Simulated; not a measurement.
**H2O on the (000-1) surface of 4H silicon carbide (H on every top atom; a constructed slab, bottom: 1 H on 1 bottom sites), one in a cell of 33 Å², started at the site 'top H'**

All values below come from HSE06, at the PBE geometry (plane waves to 420 eV, PAW).

Slab: 43 atoms, 10.8 Å thick at the start with caps and adatoms under the adsorbate (thin: gaps and levels are the slab's own); k 3x3x1, smearing 0.01 eV, dipole-corrected; single point; no symmetry held, on the structure that PBE left; no spin, no spin-orbit, no U, no dispersion correction. At the end no host atom lies within bonding distance. In PBE it is, or lies within 0.03 eV of, the lowest of the starts that converged; the order may differ at this level.

```yaml
adsorption energy against H2O(g) at the same level: -44 meV
gap_of_the_slab_on_its_k_mesh: 3.27 eV
highest_filled_level_below_the_top_vacuum_level: 4.61 eV
change_of_the_step_from_the_bottom_to_the_top_vacuum_level_against_the_clean_slab: 0.051 eV
height of the binding atom over the mean of the host atoms within 0.3 Å of the top one: 2.764 Å
nearest_host_atoms_of_the_binding_atom: H at 2.80 Å, H at 3.84 Å, C at 3.90 Å
cost: about 30 core-minutes (a rough figure)
```

A negative adsorption energy means that the adsorbate is more stable on the surface than in its reference.
